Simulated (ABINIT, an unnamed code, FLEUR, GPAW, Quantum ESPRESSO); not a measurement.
**BN (P6_3/mmc, 8 atoms in the cell) computed with different codes at matched settings**

Self-consistent single point.

```
BN
1.0
    2.27890     0.00000     0.00000
   -1.13945     1.97359     0.00000
    0.00000     0.00000     9.84242
B N
4 4
Direct
  0.33333   0.66667   0.17100
  0.66667   0.33333   0.67100
  0.66667   0.33333   0.82900
  0.33333   0.66667   0.32900
  0.33333   0.66667   0.60160
  0.66667   0.33333   0.10160
  0.66667   0.33333   0.39840
  0.33333   0.66667   0.89840
```

Shared settings, as the unnamed code writes them: kpoints.mp_grid.grid = 16 16 4; scf.occupations.method = fermi_dirac; scf.occupations.width = 0.136 eV. Potentials and cutoffs stand in the table.

```json
[
 {"code": "FLEUR", "model": "PBEsol, all-electron FLAPW (FLEUR), scalar-relativistic valence", "pressure (GPa)": "–", "largest force (eV/Å)": "7.352", "cutoff": "Kmax 4.6 1/bohr"},
 {"code": "Quantum ESPRESSO", "model": "PBEsol, GBRV 1.5 ultrasoft (PBESOL) pseudopotentials", "pressure (GPa)": "87.42", "largest force (eV/Å)": "7.314", "cutoff": "40 Ry"},
 {"code": "unnamed code", "model": "PBEsol, default PAW files made with PBE", "pressure (GPa)": "85.83", "largest force (eV/Å)": "7.329", "cutoff": "420 eV"},
 {"code": "ABINIT", "model": "PBEsol, PAW (JTH v2.0 PBE PAW, files made for PBE)", "pressure (GPa)": "87.21", "largest force (eV/Å)": "7.317", "cutoff": "707 eV"},
 {"code": "GPAW", "model": "PBEsol, GPAW PAW datasets PBEsol (made by gpaw-setup)", "pressure (GPa)": "–", "largest force (eV/Å)": "7.327", "cutoff": "950 eV"}
]
```

Size of the force on each atom (eV/Å): Sizes of forces hide their directions.

```
code                 B1     B2     B3     B4     N5     N6     N7     N8
----------------  -----  -----  -----  -----  -----  -----  -----  -----
FLEUR             7.352  7.352  7.352  7.352  3.528  3.528  3.528  3.528
Quantum ESPRESSO  7.314  7.314  7.314  7.314  3.488  3.488  3.488  3.488
unnamed           7.329  7.329  7.329  7.329  3.510  3.510  3.510  3.510
ABINIT            7.317  7.317  7.317  7.317  3.483  3.483  3.483  3.483
GPAW              7.327  7.327  7.327  7.327  3.492  3.492  3.492  3.492
```

A dash marks a value that a program does not give, or that is left out as unsure.

No clean gap comes from Quantum ESPRESSO, the unnamed code, ABINIT and GPAW: levels at the Fermi energy touch, overlap or are partly filled at this smearing.

The spread over the programs that give each value: pressure within 1.59 GPa; largest force within 0.038 eV/Å.

FLEUR treats all electrons, but the usual bases taken here (sphere radii, linearisation, local orbitals, empty states) were not tested for convergence, so the values are no reference for the others. The unnamed code's pressure is given at a fixed set of plane waves, as the other plane-wave codes print theirs; with its correction for the finite basis it is 86.78 GPa (the shift of 0.95 GPa shows how far the cutoff is from converged). The pressure of GPAW is left out: its cutoff lies under the one at which its stress was checked. In the pressure, the unnamed code (by 1.38) lies more than 1 GPa from the median of the plane-wave programs.

The starting cell was generated: these elements placed on a structure prototype, without a prior relaxation; it need not be a known phase or ordering of this composition. Its lattice was rescaled by a random factor within 2.5 % of one.

Keys are those of the unnamed code.
